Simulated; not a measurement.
composition Si3C, cell Si48C16, held well above this temperature first, at a temperature that wasn't checked against the liquidus, so perhaps supercooled [in the run: it was liquid; mean temperature 2470 K (target 2340 K); density 2.27 g/cm³; mean pressure -0.5 GPa against a target of 0; one k-point, which a denser mesh shifts by 0.0 GPa in pressure and 0.08 eV/Å in forces]. The atoms began on random sites, so units and networks may differ from a laboratory melt's. Bonds are counted up to C-C 2.14 Å.

Problem. What distribution of C-C-C angles does PBE give?

Solution. mean 127°, standard deviation 30°. Only about 9% of the 16 C atoms have two C neighbours at a time, so the curve rests on few angles: its broad shape counts, and the small peaks and gaps between bins are sampling noise.
```
angle (°) | p (1/°)
     16.5 |  0.0000
     19.5 |  0.0000
     22.5 |  0.0000
     25.5 |  0.0000
     28.5 |  0.0000
     31.5 |  0.0000
     34.5 |  0.0000
     37.5 |  0.0000
     40.5 |  0.0000
     43.5 | ## 0.0015
     46.5 |  0.0000
     49.5 | ######## 0.0062
     52.5 | ###### 0.0046
     55.5 | #### 0.0031
     58.5 | ###### 0.0046
     61.5 | #### 0.0031
     64.5 | ###### 0.0046
     67.5 | ###### 0.0046
     70.5 | ## 0.0015
     73.5 | ## 0.0015
     76.5 |  0.0000
     79.5 | ## 0.0015
     82.5 |  0.0000
     85.5 | ## 0.0015
     88.5 |  0.0000
     91.5 |  0.0000
     94.5 | #### 0.0031
     97.5 | ###### 0.0046
    100.5 | #### 0.0031
    103.5 | ###### 0.0046
    106.5 | ######## 0.0062
    109.5 | ## 0.0015
    112.5 | ################ 0.0123
    115.5 | ################ 0.0123
    118.5 | ################ 0.0123
    121.5 | #################### 0.0154
    124.5 | #################### 0.0154
    127.5 | ############################## 0.0232
    130.5 | ########################## 0.0201
    133.5 | ###################### 0.0170
    136.5 | ###################### 0.0170
    139.5 | #################### 0.0154
    142.5 | ###################### 0.0170
    145.5 | ################## 0.0139
    148.5 | ################## 0.0139
    151.5 | ########## 0.0077
    154.5 | ########## 0.0077
    157.5 | ############ 0.0093
    160.5 | ################ 0.0123
    163.5 | ############## 0.0108
    166.5 | ########## 0.0077
    169.5 | #### 0.0031
    172.5 | ###### 0.0046
    175.5 |  0.0000
    178.5 | #### 0.0031
```
